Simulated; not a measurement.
Functionals compared on the (100) surface of rock-salt TaC, B on all C sites of the top plane (bottom of the slab: a bare face, its two planes held), in the program (plane waves, PAW). The structure was relaxed with PBE; the other rows are single points on it. Cutoff 420 eV (500 eV for r2SCAN).

Set-up: 12 atoms, 11.2 Å thick at the start; mesh 12x12x1; 0.1 eV smearing; dipole correction on; 4 atoms held, the rest relaxed; held to the start's symmetry, so lower structures may exist; no spin, no spin-orbit, no U. In PBE it lies 0.06 eV a 1x1 cell over the lowest computed structure of the same composition (B on all C sites of the second plane). These notes are the PBE run's.

| functional | work function of the top face (eV) | rough cost of the single point |
|---|---|---|
| PBE | 4.60 | – |
| RPBE | [?] | around 24 core-seconds (rough) |
| r2SCAN | 4.63 | about 50 core-seconds (a rough figure) |

Task: Fill in the missing entries.

Result: 
- RPBE, work function of the top face (eV): 4.46

The program is a code for electronic structure.
